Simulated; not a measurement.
Adsorption energy and surface dipole of N on the 1x1 (111) surface of fcc Ag, one in a 2x1 cell, started at the site 'bridge Ag-Ag (span 2.9 Å)', worked from the runs' numbers; total energies count from the potentials' own zero.

The numbers are results of PBE (plane waves to 420 eV, PAW), not measurements.

Slab: 9 atoms, 7.1 Å thick at the start under the adsorbate (thin: gaps and levels are the slab's own); k 6x12x1, smearing 0.1 eV, dipole-corrected; 4 atoms held, the rest relaxed; symmetry of the start imposed; spin-polarised, no spin-orbit, no U, no dispersion correction. The starting moment vanished. At the end it is bonded to 3 Ag. In PBE it is, or lies within 0.03 eV of, the lowest of the starts that converged.

| quantity | value |
|---|---|
| slab with the adsorbate | -61103.708 eV |
| clean slab, same cell and mesh | -60723.053 eV |
| reference, ½ N2(g) | -384.013 eV |
| area of the cell | 14.90 Å² |
| change of the step from the bottom to the top vacuum level | 1.790 eV |

What is the adsorption energy against this reference?

E(slab + adsorbate) − E(slab) − E(reference) = 3.36 eV, so in this state the adsorbate is less stable than in the reference, at a coverage of 6.71 a nm².

What dipole does adsorption add to the slab along the outward normal (Helmholtz relation, ε₀ = 0.005526 e/(V·Å))?

p = −ε₀·A·ΔV = -0.147 e·Å = -0.71 D; its negative end points to the vacuum, which raises the vacuum level.
